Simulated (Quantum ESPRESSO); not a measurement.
**Input and output of a self-consistent single point for V5Si3 (P6_3/mcm, 16 atoms in the cell) (Quantum ESPRESSO)**

Method of the run: PBEsol, PseudoDojo standard norm-conserving (PBESOL) pseudopotentials (plane waves; Quantum ESPRESSO 7.5).

The input file:

```fortran
&CONTROL
    calculation = 'scf',
    outdir = './tmp/',
    pseudo_dir = './',
    verbosity = 'high',
    tprnfor = .true.,
    tstress = .true.,
/
&SYSTEM
    ibrav = 4,
    A = 7.1120800267,
    C = 4.8053500000,
    nat = 16,
    ntyp = 2,
    ecutwfc = 85,
    occupations = 'smearing',
    smearing = 'marzari-vanderbilt',
    degauss = 0.0147,
    nspin = 2,
    starting_magnetization(1) = 0.154,
/
&ELECTRONS
    conv_thr = 1.0d-10,
    mixing_beta = 0.4,
/
ATOMIC_SPECIES
V     50.9415  V.upf
Si    28.0850  Si.upf
ATOMIC_POSITIONS {crystal}
V     0.7540700000    0.0000000000    0.7500000000
V     0.2459300000    0.0000000000    0.2500000000
V     0.7540700000    0.7540700000    0.2500000000
V     0.2459300000    0.2459300000    0.7500000000
V     0.0000000000    0.7540700000    0.7500000000
V     0.0000000000    0.2459300000    0.2500000000
V     0.6666666667    0.3333333333    0.0000000000
V     0.3333333333    0.6666666667    0.0000000000
V     0.3333333333    0.6666666667    0.5000000000
V     0.6666666667    0.3333333333    0.5000000000
Si    0.6046400000    0.0000000000    0.2500000000
Si    0.3953600000    0.0000000000    0.7500000000
Si    0.6046400000    0.6046400000    0.7500000000
Si    0.3953600000    0.3953600000    0.2500000000
Si    0.0000000000    0.6046400000    0.2500000000
Si    0.0000000000    0.3953600000    0.7500000000
K_POINTS {automatic}
3 3 4  0 0 0
```

Log, with long lists cut:

```
     G-vector sticks info
     --------------------
     sticks:   dense  smooth     PW     G-vecs:    dense   smooth      PW
     Sum        4243    4243   1159               150503   150503   21741

     bravais-lattice index     =            4
     lattice parameter (alat)  =      13.4399  a.u.
     unit-cell volume          =    1420.5140 (a.u.)^3
     number of atoms/cell      =           16
     number of atomic types    =            2
     number of electrons       =       154.00
     number of Kohn-Sham states=           92
     kinetic-energy cutoff     =      85.0000  Ry
     charge density cutoff     =     340.0000  Ry
     scf convergence threshold =      1.0E-10
     mixing beta               =       0.4000
     number of iterations used =            8  plain     mixing
     Exchange-correlation= PBESOL
                           (   1   4  10   8   0   0   0)

     crystal axes: (cart. coord. in units of alat)
               a(1) = (   1.000000   0.000000   0.000000 )
               a(2) = (  -0.500000   0.866025   0.000000 )
               a(3) = (   0.000000   0.000000   0.675660 )

     reciprocal axes: (cart. coord. in units 2 pi/alat)
               b(1) = (  1.000000  0.577350 -0.000000 )
               b(2) = (  0.000000  1.154701  0.000000 )
               b(3) = (  0.000000 -0.000000  1.480034 )

     ./V.upf
     Pseudo is Norm-conserving + core correction, Zval = 13.0
     Using radial grid of 1536 points,  6 beta functions with:

     ./Si.upf
     Pseudo is Norm-conserving + core correction, Zval =  4.0
     Using radial grid of 1510 points,  6 beta functions with:

     atomic species   valence    mass     pseudopotential
     V                13.00    50.94150     V ( 1.00)
     Si                4.00    28.08500     Si( 1.00)

     Starting magnetic structure
     atomic species   magnetization
     V               0.154
     Si              0.000

   [... lines left out ...]
        14        Si     tau(  14) = (  0.3953600  0.3953600  0.2500000  )
        15        Si     tau(  15) = (  0.0000000  0.6046400  0.2500000  )
        16        Si     tau(  16) = (  0.0000000  0.3953600  0.7500000  )

     number of k points=     9  Marzari-Vanderbilt smearing, width (Ry)=  0.0147
                       cart. coord. in units 2pi/alat
        k(    1) = (   0.0000000   0.0000000   0.0000000), wk =   0.0277778
        k(    2) = (   0.0000000   0.0000000   0.3700084), wk =   0.0555556
        k(    3) = (   0.0000000   0.0000000  -0.7400169), wk =   0.0277778
        k(    4) = (   0.0000000   0.3849002   0.0000000), wk =   0.1666667
        k(    5) = (   0.0000000   0.3849002   0.3700084), wk =   0.3333333
        k(    6) = (   0.0000000   0.3849002  -0.7400169), wk =   0.1666667
        k(    7) = (   0.3333333   0.5773503   0.0000000), wk =   0.0555556
        k(    8) = (   0.3333333   0.5773503   0.3700084), wk =   0.1111111
        k(    9) = (   0.3333333   0.5773503  -0.7400169), wk =   0.0555556

     Dense  grid:   150503 G-vectors     FFT dimensions: (  80,  80,  54)

     Initial potential from superposition of free atoms

     starting charge     153.9868, renormalised to     154.0000
     Self-consistent Calculation

     iteration #  1     ecut=    85.00 Ry     beta= 0.40
     Davidson diagonalization with overlap

---- Real-time Memory Report at c_bands before calling an iterative solver
           743 MiB given to the printing process from OS
           685 MiB allocation reported by mallinfo(arena+hblkhd)
------------------
     ethr =  1.00E-02,  avg # of iterations =  2.4

     total energy              =   -1524.57815255 Ry
     estimated scf accuracy    <       2.60866542 Ry

     total magnetization       =     8.26 Bohr mag/cell
     absolute magnetization    =     8.99 Bohr mag/cell

     iteration #  2     ecut=    85.00 Ry     beta= 0.40
     Davidson diagonalization with overlap

---- Real-time Memory Report at c_bands before calling an iterative solver
           811 MiB given to the printing process from OS
           776 MiB allocation reported by mallinfo(arena+hblkhd)
------------------
     ethr =  1.69E-03,  avg # of iterations = 11.4

     total energy              =   -1522.82412223 Ry
   [... lines left out ...]
------------------
     ethr =  1.00E-13,  avg # of iterations =  6.7

     Magnetic moment per site  (integrated on atomic sphere of radius R)
     atom   1 (R=0.139)  charge= 10.7651  magn=  0.2461
     atom   2 (R=0.139)  charge= 10.7651  magn=  0.2461
     atom   3 (R=0.139)  charge= 10.7651  magn=  0.2461
     atom   4 (R=0.139)  charge= 10.7651  magn=  0.2461
     atom   5 (R=0.139)  charge= 10.7651  magn=  0.2461
     atom   6 (R=0.139)  charge= 10.7651  magn=  0.2461
     atom   7 (R=0.139)  charge= 10.9507  magn= -0.0536
     atom   8 (R=0.139)  charge= 10.9507  magn= -0.0536
     atom   9 (R=0.139)  charge= 10.9507  magn= -0.0536
     atom  10 (R=0.139)  charge= 10.9507  magn= -0.0536
     atom  11 (R=0.143)  charge=  2.2010  magn= -0.0031
     atom  12 (R=0.143)  charge=  2.2010  magn= -0.0031
     atom  13 (R=0.143)  charge=  2.2010  magn= -0.0031
     atom  14 (R=0.143)  charge=  2.2010  magn= -0.0031
     atom  15 (R=0.143)  charge=  2.2010  magn= -0.0031
     atom  16 (R=0.143)  charge=  2.2010  magn= -0.0031
     End of self-consistent calculation

 ------ SPIN UP ------------

          k = 0.0000 0.0000 0.0000 ( 18819 PWs)   bands (ev):

   -49.0989 -49.0790 -49.0790 -49.0632 -49.0620 -49.0620 -48.7236 -48.7228
   -48.5268 -48.5265 -23.2152 -23.2127 -23.1266 -23.1266 -23.1118 -23.1111
   -23.0870 -23.0859 -23.0859 -23.0500 -23.0500 -23.0377 -23.0142 -23.0142
   -23.0064 -23.0064 -22.9803 -22.9466 -22.9466 -22.8952 -22.7194 -22.7194
   -22.7154 -22.7154 -22.5795 -22.5795 -22.5781 -22.5781 -21.9977 -21.9975
     3.7367   5.8754   5.8754   7.4405   7.4405   8.2170   8.9712   9.7159
    10.5914  10.5914  10.7227  11.0559  11.0559  11.1054  11.1054  11.9833
    11.9833  12.7978  12.8474  12.8474  12.8862  12.8862  12.8920  12.8920
    12.9025  13.0236  13.1106  13.5074  13.5592  13.5716  13.5716  13.6897
    14.3117  14.3117  14.7263  14.7263  15.0293  15.0888  15.1553  15.1553
    15.4871  15.7879  15.7879  16.1100  16.1100  16.2427  16.2427  16.3335
    16.3335  16.7684  16.8239  16.8239

     occupation numbers
     1.0000   1.0000   1.0000   1.0000   1.0000   1.0000   1.0000   1.0000
     1.0000   1.0000   1.0000   1.0000   1.0000   1.0000   1.0000   1.0000
     1.0000   1.0000   1.0000   1.0000   1.0000   1.0000   1.0000   1.0000
     1.0000   1.0000   1.0000   1.0000   1.0000   1.0000   1.0000   1.0000
     1.0000   1.0000   1.0000   1.0000   1.0000   1.0000   1.0000   1.0000
     1.0000   1.0000   1.0000   1.0000   1.0000   1.0000   1.0000   1.0000
     1.0000   1.0000   1.0000   1.0000   1.0000   1.0000   1.0000   1.0000
     1.0000   1.0000   1.0000   1.0000   1.0000   1.0000   1.0000   1.0000
     1.0000   1.0000   1.0000   1.0000   1.0000   1.0000   1.0000   1.0000
     1.0002   1.0002   1.0806   1.0806   0.2740   0.1370   0.0521   0.0521
     0.0000   0.0000   0.0000   0.0000   0.0000   0.0000   0.0000   0.0000
     0.0000   0.0000   0.0000   0.0000

          k = 0.0000 0.0000 0.3700 ( 18795 PWs)   bands (ev):

   -49.0936 -49.0765 -49.0765 -49.0684 -49.0645 -49.0645 -48.6952 -48.6946
   -48.5560 -48.5559 -23.1477 -23.1477 -23.1236 -23.1122 -23.1122 -23.1095
   [... lines left out ...]
     the Fermi energy is    14.9889 ev
!    total energy              =   -1525.91782493 Ry
     total magnetization       =     1.57 Bohr mag/cell
     absolute magnetization    =     2.18 Bohr mag/cell
   [... lines left out ...]
     atom    4 type  1   force =     0.00009155    0.00015856    0.00000000
     atom    5 type  1   force =     0.00009155   -0.00015856    0.00000000
     atom    6 type  1   force =    -0.00009155    0.00015856   -0.00000000
     atom    7 type  1   force =     0.00000000    0.00000000    0.00000000
     atom    8 type  1   force =    -0.00000000   -0.00000000    0.00000000
     atom    9 type  1   force =     0.00000000    0.00000000    0.00000000
     atom   10 type  1   force =    -0.00000000    0.00000000   -0.00000000
     atom   11 type  2   force =     0.00072673    0.00000000    0.00000000
     atom   12 type  2   force =    -0.00072673    0.00000000   -0.00000000
     atom   13 type  2   force =     0.00036336    0.00062936   -0.00000000
     atom   14 type  2   force =    -0.00036336   -0.00062936    0.00000000
     atom   15 type  2   force =    -0.00036336    0.00062936    0.00000000
     atom   16 type  2   force =     0.00036336   -0.00062936    0.00000000

     Total force =     0.001836     Total SCF correction =     0.000002

          total   stress  (Ry/bohr**3)                   (kbar)     P=      -42.83
  -0.00033859  -0.00000000   0.00000000          -49.81       -0.00        0.00
  -0.00000000  -0.00033859   0.00000000           -0.00      -49.81        0.00
   0.00000000   0.00000000  -0.00019630            0.00        0.00      -28.88

   JOB DONE.
```

The run converged in 25 iterations.

The starting cell comes from a database of computed structures (which also holds hypothetical and non-ambient phases and stackings), without a prior relaxation at this level. The moments shrank to a small part of their start, a low-spin state that need not be the lowest. With a pressure of about -4 GPa the cell is away from its equilibrium volume at this level.

Cost on one core of a shared machine: roughly 30 min.
